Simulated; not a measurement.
Adsorption energy and surface dipole of H on the 1x1 (001) (indexed on the two-atom tetragonal cell) surface of TiAl (cut with top plane Al), one in a 1x1 cell, started at the site 'top Al', worked from the runs' numbers; total energies count from the potentials' own zero.

These are PBE (plane waves to 420 eV, PAW) values and carry that method's errors.

Set-up: 6 atoms, 7.9 Å thick at the start under the adsorbate (thin: gaps and levels are the slab's own); mesh 10x10x1; 0.1 eV smearing; dipole correction on; 2 atoms held, the rest relaxed; held to the start's symmetry, so lower structures may exist; no spin, no spin-orbit, no U, no dispersion correction. At the end it is bonded to Al. In PBE it is, or lies within 0.03 eV of, the lowest of the starts that converged.

```tsv
quantity	value
slab with the adsorbate	-6628.161 eV
clean slab, same cell and mesh	-6612.224 eV
reference, ½ H2(g)	-15.872 eV
area of the cell	7.98 Å²
change of the step from the bottom to the top vacuum level	2.167 eV
```

**Question.** What is the adsorption energy against this reference?

**Answer.** E(slab + adsorbate) − E(slab) − E(reference) = -0.07 eV, so in this state the adsorbate is more stable than in the reference, at a coverage of 12.53 a nm².

**Question.** What dipole does adsorption add to the slab along the outward normal (Helmholtz relation, ε₀ = 0.005526 e/(V·Å))?

**Answer.** p = −ε₀·A·ΔV = -0.096 e·Å = -0.46 D; its negative end points to the vacuum, which raises the vacuum level.
